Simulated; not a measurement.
System: C (R-3m, No. 166, 4 atoms in the cell; start mp-2516584; another form than the element's usual one). Method: LDA (plane waves, PAW).

Settings: plane-wave cutoff 520 eV, 16×16×16 k mesh, Fermi–Dirac smearing 0.01 eV, scalar-relativistic PAW data made under PBE.

Cell (relaxed at this level):

```cif
data_C4
_chemical_formula_sum 'C4'
_space_group_name_H-M_alt 'P 1'
_space_group_IT_number 1
_cell_length_a 7.08170
_cell_length_b 7.08170
_cell_length_c 7.08170
_cell_angle_alpha 19.877
_cell_angle_beta 19.877
_cell_angle_gamma 19.877
loop_
_space_group_symop_operation_xyz
  'x, y, z'
loop_
_atom_site_label
_atom_site_type_symbol
_atom_site_fract_x
_atom_site_fract_y
_atom_site_fract_z
_atom_site_occupancy
C1 C 0.92003 0.92003 0.92003 1
C2 C 0.07997 0.07997 0.07997 1
C3 C 0.25334 0.25334 0.25334 1
C4 C 0.74666 0.74666 0.74666 1
```

Q: Give the computed band gap, smallest direct gap on the k points sampled and Γ–Γ gap.

A: 
* **band gap**: 0.02 eV (on the k mesh and the symmetry lines; the mesh alone gives 0.44 eV. It is under three smearing widths and finer sampling may close it, so it does not show that this stacking of graphite-like layers is a semiconductor)
* **smallest direct gap on the k points sampled**: 0.23 eV (an upper bound, as finer sampling may shrink or close this gap too)
* **Γ–Γ gap**: 6.50 eV

A start named mp-… is a Materials Project structure, which need not be a measured phase.

The program is a first-principles code.
